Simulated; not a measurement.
# CdF2: energy against volume

CdF2 (fluorite, Fm-3m, 13.005 Å³/atom at rest, cube axes along x, y and z) under an equal strain ε along all three axes. PBEsol in a plane-wave DFT program (PAW, default set), 420 eV, 11×11×11 Γ-centred mesh, Fermi-Dirac smearing 0.05 eV; ions are relaxed within the symmetry of each cell.

Here V stands for volume and E for E less E0.

| volume (Å³/atom) | E less E0 (meV/atom) | pressure (GPa) |
|---|---|---|
| 11.870 | ? | ? |
| 12.241 | 17.02 | 7.59 |
| 12.429 | 9.37 | 5.47 |
| 12.619 | 4.09 | 3.51 |
| 12.811 | 0.96 | 1.68 |
| 13.005 | 0.00 | 0.00 |
| 13.201 | 0.91 | -1.56 |
| 13.399 | 3.78 | -3.01 |
| 13.599 | 8.40 | -4.34 |
| 13.801 | 14.58 | -5.57 |

Q: Using the third-order Birch-Murnaghan form, a cubic in V^(-2/3), estimate the missing E at V = 11.870 from the other rows, showing the fit.

A: With u = V^(-2/3) - 0.181, the rows have u = 0.007273, 0.005370, 0.003494, 0.001646, -0.000174, -0.001969, -0.003737, -0.005479, -0.007196. Least squares gives E = -0.014 + 102.96·u + 302166·u² + 789874·u³. Residuals (row less fit): -0.002, -0.005, 0.022, -0.018, 0.023, -0.039, 0.000, 0.037, -0.018; standard error 0.030 (degrees of freedom: 5). Its minimum lies at u = -0.000170, so V0 = (0.180830)^(-3/2) = 13.00. There d²E/du² = 603500, so B0 = (4/9) × 13.00^(-7/3) × 603500 × 0.160218 = 108 GPa (the last factor turns the table's units into GPa). At the withheld row, u = 0.011176, so E = -0.014 + 102.96 × 0.011176 + 302166 × 0.011176² + 789874 × 0.011176³ = 39.981 meV/atom. The calculation gives 39.96 meV/atom, 0.021 meV/atom below the prediction (0.1 % of the range of E in the table). The row lies outside the fitted rows, so this is an extrapolation. From the scatter of the fitted rows alone, a prediction at this place has a standard error of 0.145 meV/atom, so the miss is 0.1 times that.

Other structures, which can take over under pressure, weren't tried. Rows are the converged runs of the series near zero and its far end; series whose fitted rows scatter by over a few per cent of the range, as at a crossing or softening among them, aren't shown in this form.
